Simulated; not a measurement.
Take MoS2 in the 3R-MoS2 type structure (space group R3m, No. 160; a = 3.1752 Å, c = 18.5848 Å (hexagonal axes); layered, stacked along the Cartesian z axis) as the base.

All numbers come from Kohn–Sham DFT with the r2SCAN+rVV10 functional, run with PAW and 500 eV plane waves, scalar-relativistic without spin-orbit coupling.

Before the change:

- Hole mass = 0.85 mₑ along k, 0.69 mₑ across (at T)
- Smallest direct gap = 1.79 eV
- Shortest interatomic distance = 2.403 Å
- Gap character = indirect, T → k = (0.167, -1/2, -0.167) in the run's primitive reciprocal basis

One thing is altered: a hydrostatic pressure of 7.5 GPa.

Task: How does this affect the hole mass, smallest direct gap, shortest interatomic distance and gap character?

Result: The hole mass becomes 1.1 mₑ along k, 0.41 mₑ across (at T) (base: 0.85 mₑ along k, 0.69 mₑ across (at T)); the smallest direct gap goes up by 0.151 eV to 1.95 eV; the shortest interatomic distance shrinks by 0.023 Å (2.403 Å → 2.380 Å); the gap character changes from indirect, T → k = (0.167, -1/2, -0.167) in the run's primitive reciprocal basis to indirect, T → Γ–S₀ (56 % along).

Load acts through the strain it causes; cell and atoms are relaxed under it. Masses are band curvatures over ±0.01 Å⁻¹ around the edge. Along k means along the line from Γ to the band edge. Whether these cells are dynamically stable was not tested. Competing high-pressure phases were not computed.
